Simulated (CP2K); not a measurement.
# Parameter sweep on PdIn (Pm-3m, 2 atoms in the cell)

```yaml
crystal:
  lattice:
    - [3.19410, 0.00000, 0.00000]
    - [0.00000, 3.19410, 0.00000]
    - [0.00000, 0.00000, 3.19410]
  atoms:
    - { symbol: In, position: [0.50000, 0.50000, 0.50000] }
    - { symbol: Pd, position: [0.00000, 0.00000, 0.00000] }
```

Base run A: PBE, GPW, DZVP-MOLOPT-SR-GTH basis, GTH-PBE potentials (GTH_POTENTIALS) (CP2K), self-consistent single point.

Its settings: CUTOFF = 500 Ry; REL_CUTOFF = 60 Ry; SMEAR/METHOD = GAUSSIAN; SIGMA = 0.05 eV; KPOINTS/SCHEME = MONKHORST-PACK 8 8 8; GAMMA_CENTERED = T; XC_FUNCTIONAL = PBE; In/BASIS_SET = DZVP-MOLOPT-SR-GTH-q13; In/POTENTIAL = GTH-PBE-q13; Pd/BASIS_SET = DZVP-MOLOPT-SR-GTH-q18; Pd/POTENTIAL = GTH-PBE-q18; METHOD = GPW; EPS_DEFAULT = 1e-10; NGRIDS = 5; SCF_GUESS = ATOMIC; EPS_SCF = 1e-06; MAX_SCF = 100; ADDED_MOS = 6; MIXING/METHOD = BROYDEN_MIXING; MIXING/ALPHA = 0.3.

The starting cell has typed, rounded lattice constants, without a prior relaxation at this level. Its lattice was rescaled by a random factor within 2.5 % of one. Spin polarisation is off. Values carry the incompleteness of an atom-centred basis. In the base run, with a pressure of about 17 GPa the cell is away from its equilibrium volume at this level.

ΔF is the free energy per atom less that of run A. All runs use the 8×8×8 k-mesh, which is too coarse for the narrower smearings: up to 0.2 eV, TS grows roughly in proportion to SIGMA, where a dense mesh would give a growth with its square. The small changes in free energy there largely reflect the mesh's discrete levels, not the metal's density of states.

```
run     SIGMA  ΔF (meV/atom)  pressure (GPa)  TS (meV/atom)
---  --------  -------------  --------------  -------------
A     0.05 eV           0.00           17.15            1.6
B    0.002 eV           1.37           17.11            0.1
C     0.01 eV           1.16           17.11            0.3
D    0.025 eV           0.76           17.12            0.7
E      0.1 eV          -1.77           17.19            3.7
F     0.15 eV           -3.7           17.21            6.0
G      0.2 eV           -5.8           17.22            8.4
H      0.3 eV          -10.3           17.24           14.8
I      0.5 eV          -22.5           17.39           37.4
J      0.8 eV          -52.0           17.81           98.0
```

Run F against A: The free energy falls by 3.7 meV/atom and the pressure hardly changes (17.15 to 17.21 GPa).

Run E against A: The free energy falls by 1.8 meV/atom and the pressure hardly changes (17.15 to 17.19 GPa).
